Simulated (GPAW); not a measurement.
One base run on SrCa3Ag4 (Pmm2, 8 atoms in the cell) and variants with one to three settings moved

```
SrCa3Ag4
1.0
    4.04440     0.00000     0.00000
    0.00000     4.72162     0.00000
    0.00000     0.00000    11.25707
Sr Ca Ag
1 3 4
Direct
  0.50000   0.50000   0.35554
  0.00000   0.50000   0.86086
  0.00000   0.00000   0.13215
  0.50000   0.00000   0.64508
  0.50000   0.50000   0.06703
  0.00000   0.50000   0.58236
  0.00000   0.00000   0.43210
  0.50000   0.00000   0.92488
```

Base run A: LDA (Perdew-Wang 92), real-space grid, GPAW PAW datasets LDA (gpaw-data 1.0.1) (GPAW 25.7.0), self-consistent single point.

Its settings: mode = fd; h = 0.2 Å; xc = LDA; kpts = 5 4 2; mesh shift (steps) = 0 0 0; occupations.name = fermi-dirac; occupations.width = 0.1 eV; nbands = -16; convergence.density = 1e-05 e/electron; convergence.energy = 1e-05 eV/electron; symmetry.symmorphic = false; symmetry.tolerance = 0.0005; maxiter = 150.

The starting cell comes from a database of computed structures (which also holds hypothetical and non-ambient phases and stackings), without a prior relaxation at this level. Its lattice was rescaled by a random factor within 2.5 % of one. Without a gap this mesh is coarse (it stands for a supercell whose shortest vector is 19 Å).

ΔF is the free energy per atom less that of run A. 

Run A gave: largest force (eV/Å) 0.233.

Runs:
- B: nbands: -16 → -4
- C: lattice scaled by 0.97; h: 0.2 Å → 0.258 Å
- D: occupations.name: fermi-dirac → marzari-vanderbilt
- E: convergence.density: 1e-05 e/electron → 5e-06 e/electron; convergence.energy: 1e-05 eV/electron → 9e-09 eV/electron; convergence.eigenstates: default → 9e-13
- F: occupations.width: 0.1 eV → 0.2 eV
- G: mixer.beta: default → 0.01

What does run C change against A?

The free energy falls by 117 meV/atom and the largest force goes from 0.233 to 0.198 eV/Å. The cell shrinks and the real-space grid gets coarser at once, so this fall mixes the compression with a grid error and isn't the energy of compression alone.

What does run D change against A?

The free energy rises by 8.6 meV/atom and the largest force moves little (0.233 to 0.238 eV/Å).

| run | ΔF (meV/atom) | largest force (eV/Å) |
|---|---|---|
| A | 0.00 | 0.233 |
| B | 0.00 | 0.233 |
| C | -117.4 | 0.198 |
| D | 8.6 | 0.238 |
| E | 0.00 | 0.233 |
| F | -25.3 | 0.224 |
| G | 0.00 | 0.231 |
